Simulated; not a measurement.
Start of a relaxation of (CsSnBr3)8/(CsGeI3)1 cubic perovskite (001) superlattice on CsSnBr3 (CsSnBr3 and CsGeI3 held in this type, which need not be the stable form; untilted, as the cell's symmetry holds it, where a distortion can lie lower):

```yaml
crystal:
  lattice:
    - [5.89000, 0.00000, 0.00000]
    - [0.00000, 5.89000, 0.00000]
    - [0.00000, 0.00000, 53.18000]
  atoms:
    - { symbol: Cs, position: [0.00000, 0.00000, 0.00000] }
    - { symbol: Br, position: [0.50000, 0.50000, 0.00000] }
    - { symbol: Sn, position: [0.50000, 0.50000, 0.05538] }
    - { symbol: Br, position: [0.50000, 0.00000, 0.05538] }
    - { symbol: Br, position: [0.00000, 0.50000, 0.05538] }
    - { symbol: Cs, position: [0.00000, 0.00000, 0.11076] }
    - { symbol: Br, position: [0.50000, 0.50000, 0.11076] }
    - { symbol: Sn, position: [0.50000, 0.50000, 0.16613] }
    - { symbol: Br, position: [0.50000, 0.00000, 0.16613] }
    - { symbol: Br, position: [0.00000, 0.50000, 0.16613] }
    - { symbol: Cs, position: [0.00000, 0.00000, 0.22151] }
    - { symbol: Br, position: [0.50000, 0.50000, 0.22151] }
    - { symbol: Sn, position: [0.50000, 0.50000, 0.27689] }
    - { symbol: Br, position: [0.50000, 0.00000, 0.27689] }
    - { symbol: Br, position: [0.00000, 0.50000, 0.27689] }
    - { symbol: Cs, position: [0.00000, 0.00000, 0.33227] }
    - { symbol: Br, position: [0.50000, 0.50000, 0.33227] }
    - { symbol: Sn, position: [0.50000, 0.50000, 0.38765] }
    - { symbol: Br, position: [0.50000, 0.00000, 0.38765] }
    - { symbol: Br, position: [0.00000, 0.50000, 0.38765] }
    - { symbol: Cs, position: [0.00000, 0.00000, 0.44302] }
    - { symbol: Br, position: [0.50000, 0.50000, 0.44302] }
    - { symbol: Sn, position: [0.50000, 0.50000, 0.49840] }
    - { symbol: Br, position: [0.50000, 0.00000, 0.49840] }
    - { symbol: Br, position: [0.00000, 0.50000, 0.49840] }
    - { symbol: Cs, position: [0.00000, 0.00000, 0.55378] }
    - { symbol: Br, position: [0.50000, 0.50000, 0.55378] }
    - { symbol: Sn, position: [0.50000, 0.50000, 0.60916] }
    - { symbol: Br, position: [0.50000, 0.00000, 0.60916] }
    - { symbol: Br, position: [0.00000, 0.50000, 0.60916] }
    - { symbol: Cs, position: [0.00000, 0.00000, 0.66454] }
    - { symbol: Br, position: [0.50000, 0.50000, 0.66454] }
    - { symbol: Sn, position: [0.50000, 0.50000, 0.71991] }
    - { symbol: Br, position: [0.50000, 0.00000, 0.71991] }
    - { symbol: Br, position: [0.00000, 0.50000, 0.71991] }
    - { symbol: Cs, position: [0.00000, 0.00000, 0.77529] }
    - { symbol: Br, position: [0.50000, 0.50000, 0.77529] }
    - { symbol: Sn, position: [0.50000, 0.50000, 0.83067] }
    - { symbol: Br, position: [0.50000, 0.00000, 0.83067] }
    - { symbol: Br, position: [0.00000, 0.50000, 0.83067] }
    - { symbol: Cs, position: [0.00000, 0.00000, 0.88685] }
    - { symbol: I, position: [0.50000, 0.50000, 0.88685] }
    - { symbol: Ge, position: [0.50000, 0.50000, 0.94382] }
    - { symbol: I, position: [0.50000, 0.00000, 0.94382] }
    - { symbol: I, position: [0.00000, 0.50000, 0.94382] }
```

The numbers are results of PBE (plane waves to 420 eV, PAW), not measurements. Scalar-relativistic, without spin–orbit coupling. Its k-point mesh 5×5×1, Fermi–Dirac width 0.01 eV.

Held fixed: cell quantities a, b, angles; free forces relaxed under 0.02 eV/Å.

Task: What does it relax into, and how much energy is released?

Result: The energy falls by 0.079 eV, and the end has space group P4mm, which the start had and the run cannot lower.

```yaml
crystal:
  lattice:
    - [5.89000, 0.00000, 0.00000]
    - [0.00000, 5.89000, 0.00000]
    - [0.00000, 0.00000, 53.18565]
  atoms:
    - { symbol: Cs, position: [0.00000, 0.00000, 0.00209] }
    - { symbol: Br, position: [0.50000, 0.50000, 0.99961] }
    - { symbol: Sn, position: [0.50000, 0.50000, 0.05481] }
    - { symbol: Br, position: [0.50000, 0.00000, 0.05556] }
    - { symbol: Br, position: [0.00000, 0.50000, 0.05556] }
    - { symbol: Cs, position: [0.00000, 0.00000, 0.11062] }
    - { symbol: Br, position: [0.50000, 0.50000, 0.11030] }
    - { symbol: Sn, position: [0.50000, 0.50000, 0.16563] }
    - { symbol: Br, position: [0.50000, 0.00000, 0.16573] }
    - { symbol: Br, position: [0.00000, 0.50000, 0.16573] }
    - { symbol: Cs, position: [0.00000, 0.00000, 0.22105] }
    - { symbol: Br, position: [0.50000, 0.50000, 0.22109] }
    - { symbol: Sn, position: [0.50000, 0.50000, 0.27645] }
    - { symbol: Br, position: [0.50000, 0.00000, 0.27648] }
    - { symbol: Br, position: [0.00000, 0.50000, 0.27648] }
    - { symbol: Cs, position: [0.00000, 0.00000, 0.33183] }
    - { symbol: Br, position: [0.50000, 0.50000, 0.33191] }
    - { symbol: Sn, position: [0.50000, 0.50000, 0.38727] }
    - { symbol: Br, position: [0.50000, 0.00000, 0.38730] }
    - { symbol: Br, position: [0.00000, 0.50000, 0.38730] }
    - { symbol: Cs, position: [0.00000, 0.00000, 0.44266] }
    - { symbol: Br, position: [0.50000, 0.50000, 0.44273] }
    - { symbol: Sn, position: [0.50000, 0.50000, 0.49808] }
    - { symbol: Br, position: [0.50000, 0.00000, 0.49811] }
    - { symbol: Br, position: [0.00000, 0.50000, 0.49811] }
    - { symbol: Cs, position: [0.00000, 0.00000, 0.55352] }
    - { symbol: Br, position: [0.50000, 0.50000, 0.55354] }
    - { symbol: Sn, position: [0.50000, 0.50000, 0.60887] }
    - { symbol: Br, position: [0.50000, 0.00000, 0.60886] }
    - { symbol: Br, position: [0.00000, 0.50000, 0.60886] }
    - { symbol: Cs, position: [0.00000, 0.00000, 0.66449] }
    - { symbol: Br, position: [0.50000, 0.50000, 0.66436] }
    - { symbol: Sn, position: [0.50000, 0.50000, 0.71961] }
    - { symbol: Br, position: [0.50000, 0.00000, 0.71943] }
    - { symbol: Br, position: [0.00000, 0.50000, 0.71943] }
    - { symbol: Cs, position: [0.00000, 0.00000, 0.77564] }
    - { symbol: Br, position: [0.50000, 0.50000, 0.77519] }
    - { symbol: Sn, position: [0.50000, 0.50000, 0.83014] }
    - { symbol: Br, position: [0.50000, 0.00000, 0.82952] }
    - { symbol: Br, position: [0.00000, 0.50000, 0.82952] }
    - { symbol: Cs, position: [0.00000, 0.00000, 0.88713] }
    - { symbol: I, position: [0.50000, 0.50000, 0.88973] }
    - { symbol: Ge, position: [0.50000, 0.50000, 0.94692] }
    - { symbol: I, position: [0.50000, 0.00000, 0.94641] }
    - { symbol: I, position: [0.00000, 0.50000, 0.94641] }
```
